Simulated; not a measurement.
Consider a (110) superlattice of 7 layers of BeS and 7 of ZnO (both in the zinc blende type), in-plane lattice that of BeS; the cell holds Be7S7Zn7O7 (ZnO held in this type, which need not be the stable form). Offsets are the edge of ZnO less that of BeS.

Levels used, each named beside its values: PBE (plane waves to 420 eV, PAW); HSE06 (plane waves to 420 eV, PAW). Geometries and values that name no level are of the first. Spin–orbit coupling is left out; PBE gaps are too small against experiment. Its k-point mesh 7×5×1, Fermi–Dirac width 0.01 eV. HSE06 ran on meshes of its own (6×4×6); its edges and gaps are taken over the mesh and over extra points off it, mostly where PBE has its edges.

Question: Predict its period, gap and band alignment.

Answer: 
| Item | Result |
|---|---|
| period | 22.87 Å |
| in-plane lattice vector | 3.448 Å |
| strain of bulk ZnO held on this lattice, in plane and along the normal | +5.58 %, then -4.29 % |
| PBE gap of the superlattice over the mesh and listed points off it | 0.45 eV |
| valence offset, ZnO less BeS (PBE) | -0.75 eV |
| valence offset, ZnO less BeS (HSE06 edges on the PBE line-up) | -1.28 eV |
